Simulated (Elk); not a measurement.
A self-consistent single point of Sb (R-3m, 2 atoms in the cell) with Elk.

Computed with Elk with PBEsol, all-electron FP-LAPW, Elk's shipped species files, default APW+lo basis.

```yaml
crystal:
  lattice:
    - [3.97713, -2.16578, 0.00000]
    - [3.97713, 2.16578, 0.00000]
    - [2.79774, 0.00000, 3.56101]
  atoms:
    - { symbol: Sb, position: [0.23791, 0.23791, 0.23791] }
    - { symbol: Sb, position: [0.76650, 0.76650, 0.76650] }
```

Reference input (self-consistent single point, DFT, PBEsol, all-electron FP-LAPW, Elk's shipped species files, default APW+lo basis): xctype = 22; rgkmax = 7; stype = 3; swidth = 0.00367493 Ha; ngridk = 6 6 6. This run's input differs from it in these lines:

```diff
@@ -14,2 +14,8 @@
   0.00367493
+
+epspot
+  3.7e-11
+
+epsengy
+  3.7e-09
```

Log, with long lists cut:

```
│ Self-consistent loop started │
│ Loop number : 1 │
 total energy                :     -12969.7403545
│ Loop number : 2 │
 total energy                :     -12969.7033461
RMS change in Kohn-Sham potential (target) :   0.8777508934E-01 (  0.3700000000E-10)
Absolute change in total energy (target)   :   0.3700844362E-01 (  0.3700000000E-08)
│ Loop number : 3 │
 total energy                :     -12969.2524044
RMS change in Kohn-Sham potential (target) :   0.8266765252E-01 (  0.3700000000E-10)
Absolute change in total energy (target)   :   0.4601938254     (  0.3700000000E-08)
│ Loop number : 4 │
   [... lines left out ...]
Absolute change in total energy (target)   :   0.8762435755E-07 (  0.3700000000E-08)
│ Loop number : 198 │
 total energy                :     -12961.7583614
RMS change in Kohn-Sham potential (target) :   0.2532808858E-08 (  0.3700000000E-10)
Absolute change in total energy (target)   :   0.1344742486E-06 (  0.3700000000E-08)
│ Loop number : 199 │
 total energy                :     -12961.7583615
RMS change in Kohn-Sham potential (target) :   0.2146744166E-08 (  0.3700000000E-10)
Absolute change in total energy (target)   :   0.8818824426E-07 (  0.3700000000E-08)
│ Loop number : 200 │
Reached self-consistent loops maximum

Energies :
 Fermi                       :     0.225703432186
 total energy                :     -12961.7583616

Density of states at Fermi energy :    9.674611431
 (states/Hartree/unit cell)

Estimated indirect band gap :   0.8960645911E-02
 from k-point      4 to k-point     15
Estimated direct band gap   :   0.9876913712E-02
 at k-point      4

Charges :
 core                        :    72.00000000
 valence                     :    30.00000000
 interstitial                :    4.117495793
 muffin-tins (core leakage)
  species :    1 (Sb)
   atom    1                 :    48.94125210     (  0.7915769068E-03)
   atom    2                 :    48.94125210     (  0.7915769068E-03)
 total in muffin-tins        :    97.88250421
 total calculated charge     :    101.9952289
 total charge                :    102.0000000
 error                       :   0.4771068656E-02

│ Self-consistent loop stopped │
```

The run ended unconverged after 200 iterations. 

The starting cell has typed, rounded lattice constants, without a prior relaxation at this level. Its lattice was rescaled by up to half a per cent. One atom was moved a little off its site on purpose. Spin-orbit coupling is off. Sb is a semimetal: the band gaps estimated in the log are taken only over the points of the coarse 6×6×6 k-mesh, which misses the band overlap. Values depend on the basis (sphere radii, cutoffs, local orbitals), which need not be converged.

Cost on one core of a shared machine: roughly 80 s.
